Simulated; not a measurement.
The parent structure is GaN in the wurtzite structure (space group P6_3mc, No. 186; a = 3.183 Å, c = 5.185 Å).

Perturbation: a hydrostatic pressure of 9 GPa.

Levels (PAW): PBEsol (420 eV, without spin-orbit coupling); r2SCAN (500 eV, no spin-orbit coupling); HSE06 (420 eV, no spin-orbit coupling).

At the geometry relaxed with PBEsol, these levels gave the following band gaps, in shuffled order: (a) 3.52 eV, (b) 2.65 eV, (c) 2.16 eV.

### Question
Match each gap to its level.

### Answer
(a) HSE06; (b) r2SCAN; (c) PBEsol.

Single points use the geometry relaxed with PBEsol. Load acts through the strain it causes; cell and atoms are relaxed under it. No phonon test of stability was made. Wurtzite GaN turns to the denser rock-salt structure only at pressures well above this one.
